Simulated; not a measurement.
A structure of monoclinic HfO2 (0 0 1) on alpha cristobalite (0 0 1), 1 Si on Hf sites at each interface (film strained to the substrate, faces as cut) off equilibrium:

```yaml
crystal:
  lattice:
    - [5.07681, 0.00050, -0.27656]
    - [0.00142, 5.08294, 0.03399]
    - [-0.50008, 0.21399, 31.67809]
  atoms:
    - { symbol: Si, position: [0.21650, 0.35991, 0.15005] }
    - { symbol: Si, position: [0.80843, 0.95877, 0.03957] }
    - { symbol: Si, position: [0.68708, 0.44512, 0.09406] }
    - { symbol: Si, position: [0.33325, 0.85957, 0.20595] }
    - { symbol: O, position: [0.25837, 0.56717, 0.18776] }
    - { symbol: O, position: [0.39277, 0.44283, 0.11000] }
    - { symbol: O, position: [0.74793, 0.73954, 0.07492] }
    - { symbol: O, position: [0.90756, 0.36820, 0.13128] }
    - { symbol: O, position: [0.04506, 0.84416, 0.01400] }
    - { symbol: O, position: [0.29200, 0.06239, 0.16485] }
    - { symbol: O, position: [0.64063, 0.85969, 0.22266] }
    - { symbol: O, position: [0.71667, 0.24011, 0.05467] }
    - { symbol: Si, position: [0.33454, 0.34097, 0.37612] }
    - { symbol: Si, position: [0.85441, 0.93208, 0.26227] }
    - { symbol: Si, position: [0.80302, 0.42236, 0.31904] }
    - { symbol: Si, position: [0.43224, 0.84475, 0.43365] }
    - { symbol: O, position: [0.34847, 0.55348, 0.41371] }
    - { symbol: O, position: [0.51560, 0.42404, 0.33740] }
    - { symbol: O, position: [0.85883, 0.71442, 0.29936] }
    - { symbol: O, position: [0.03029, 0.34522, 0.35462] }
    - { symbol: O, position: [0.14199, 0.93906, 0.24190] }
    - { symbol: O, position: [0.40066, 0.04087, 0.39092] }
    - { symbol: O, position: [0.66144, 0.87102, 0.47067] }
    - { symbol: O, position: [0.79498, 0.22446, 0.27826] }
    - { symbol: Hf, position: [0.21890, 0.46745, 0.56322] }
    - { symbol: Si, position: [0.26272, 0.03206, 0.50676] }
    - { symbol: Hf, position: [0.71422, 0.03986, 0.57015] }
    - { symbol: Hf, position: [0.81899, 0.55549, 0.64395] }
    - { symbol: O, position: [0.91538, 0.69717, 0.57928] }
    - { symbol: O, position: [0.58057, 0.87466, 0.62780] }
    - { symbol: O, position: [0.38186, 0.80627, 0.54260] }
    - { symbol: O, position: [0.16831, 0.94281, 0.46042] }
    - { symbol: O, position: [0.50569, 0.34232, 0.60570] }
    - { symbol: O, position: [0.01431, 0.24552, 0.61331] }
    - { symbol: O, position: [0.00985, 0.16910, 0.53119] }
    - { symbol: O, position: [0.47454, 0.26776, 0.52316] }
    - { symbol: Hf, position: [0.27985, 0.63128, 0.72925] }
    - { symbol: Hf, position: [0.33122, 0.11531, 0.65854] }
    - { symbol: Hf, position: [0.78660, 0.19733, 0.74335] }
    - { symbol: Hf, position: [0.90078, 0.71252, 0.81423] }
    - { symbol: O, position: [0.02594, 0.87616, 0.75439] }
    - { symbol: O, position: [0.65930, 0.03423, 0.79983] }
    - { symbol: O, position: [0.50887, 0.95297, 0.71453] }
    - { symbol: O, position: [0.10451, 0.79192, 0.66804] }
    - { symbol: O, position: [0.58305, 0.50357, 0.77318] }
    - { symbol: O, position: [0.09728, 0.40913, 0.78176] }
    - { symbol: O, position: [0.05546, 0.32746, 0.69746] }
    - { symbol: O, position: [0.56152, 0.42514, 0.68850] }
    - { symbol: Hf, position: [0.35945, 0.79038, 0.89816] }
    - { symbol: Hf, position: [0.40542, 0.27788, 0.82847] }
    - { symbol: Hf, position: [0.85647, 0.36571, 0.91583] }
    - { symbol: Si, position: [0.95041, 0.87556, 0.96004] }
    - { symbol: O, position: [0.12519, 0.06308, 0.92659] }
    - { symbol: O, position: [0.76574, 0.14559, 0.97037] }
    - { symbol: O, position: [0.58420, 0.12071, 0.88489] }
    - { symbol: O, position: [0.17472, 0.95725, 0.84017] }
    - { symbol: O, position: [0.67997, 0.69414, 0.94162] }
    - { symbol: O, position: [0.14794, 0.61530, 0.94637] }
    - { symbol: O, position: [0.12385, 0.48359, 0.86618] }
    - { symbol: O, position: [0.63044, 0.58920, 0.85805] }
```

Calculation: PBE (plane waves to 420 eV, PAW). No spin–orbit coupling; the runs are not spin-polarised. Its k-point mesh 5×5×1, Fermi–Dirac width 0.05 eV.

Question: What forces act on the atoms (eV/Å, in the order given), and what is the pressure?

Answer: 
```
atom      Fx      Fy      Fz
----  ------  ------  ------
Si1   -0.001   0.100  -0.144
Si2    0.331   0.282  -0.978
Si3    0.341   0.065  -0.127
Si4   -0.052  -0.001  -0.149
O5     0.063  -0.032   0.048
O6     0.050  -0.155   0.009
O7    -0.586   0.207  -0.099
O8    -0.008   0.055   0.060
O9    -0.127   0.004   0.231
O10   -0.002   0.064   0.046
O11   -0.061   0.044   0.090
O12    0.027   0.027   0.238
Si13  -0.508   0.072  -0.014
Si14   0.110   0.013  -0.179
Si15   0.127   0.058  -0.104
Si16   0.028   0.185   0.640
O17    0.518   0.092   0.243
O18    0.085   0.044   0.050
O19   -0.058   0.074   0.068
O20    0.026  -0.140   0.035
O21    0.067  -0.015   0.044
O22    0.543   0.023   0.280
O23   -0.937  -0.201  -0.630
O24   -0.033  -0.066   0.112
Hf25  -0.021  -0.075  -0.163
Si26   0.802  -0.184  -0.564
Hf27  -0.059  -0.055  -0.489
Hf28  -0.073   0.054  -0.273
O29   -0.054  -0.009   0.146
O30   -0.035  -0.035   0.189
O31   -0.117   0.051   0.268
O32   -0.239   0.004  -0.286
O33    0.026   0.030   0.103
O34    0.089  -0.022   0.105
O35   -0.041   0.100   0.056
O36   -0.221   0.129   0.288
Hf37  -0.011  -0.007  -0.289
Hf38   0.002   0.019  -0.297
Hf39  -0.019  -0.020  -0.311
Hf40  -0.085  -0.036  -0.263
O41   -0.063   0.018   0.143
O42   -0.032  -0.035   0.173
O43    0.037  -0.024   0.148
O44    0.067  -0.024   0.146
O45    0.048   0.044   0.143
O46    0.061  -0.054   0.154
O47   -0.049  -0.011   0.139
O48   -0.024  -0.023   0.147
Hf49   0.008  -0.046  -0.265
Hf50   0.009  -0.020  -0.280
Hf51   0.124   0.169  -0.411
Si52   0.251  -0.322   0.169
O53   -0.158   0.082   0.064
O54   -0.205  -0.349   0.739
O55    0.051   0.002   0.177
O56    0.083  -0.015   0.177
O57    0.048  -0.026   0.040
O58   -0.018  -0.083   0.100
O59   -0.081  -0.019   0.168
O60   -0.042  -0.009   0.139
```

Pressure: 2.34 GPa.
